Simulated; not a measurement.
Start from InAs in the zinc blende structure (space group F-43m, No. 216).

```xyz
2
Lattice="0.0000 3.0932 3.0932 3.0932 0.0000 3.0932 3.0932 3.0932 0.0000" Properties=species:S:1:pos:R:3 pbc="T T T"
In     0.0000     0.0000     0.0000
As     1.5466     1.5466     1.5466
```

Cartesian axes are those of the cell as printed.

Method: PBE/PAW, no spin-orbit coupling.

Base values:

| Item | Value |
|---|---|
| Volume per atom | 29.59 Å³ |
| Pressure | 0.0 GPa |

The change: tensile biaxial strain of 0.50 % in the plane normal to [001], as in epitaxy on a mismatched substrate; the out-of-plane cell vector and the atoms relax.

Predict the new valley order.

The valley order (the lowest conduction-band minima on the path, energy above the VBM, named in the base's zone) amounts to Γ 0.04 eV; L along [1-1-1] 0.81 eV.

Predict the new volume per atom.

The volume per atom increases by 0.14 Å³ (29.59 Å³ → 29.73 Å³).

Estimate the effect on the energy relative to the base.

The energy goes up by 0.3 meV/atom.

What does the calculation give for the pressure after the change?

The pressure (mean of the normal stresses, compression positive) goes from zero to -0.2 GPa.

Stability against distortions was not tested. The final runs are not spin-polarised. Gaps under 0.05 eV, about the width of the smearing, are given as zero.
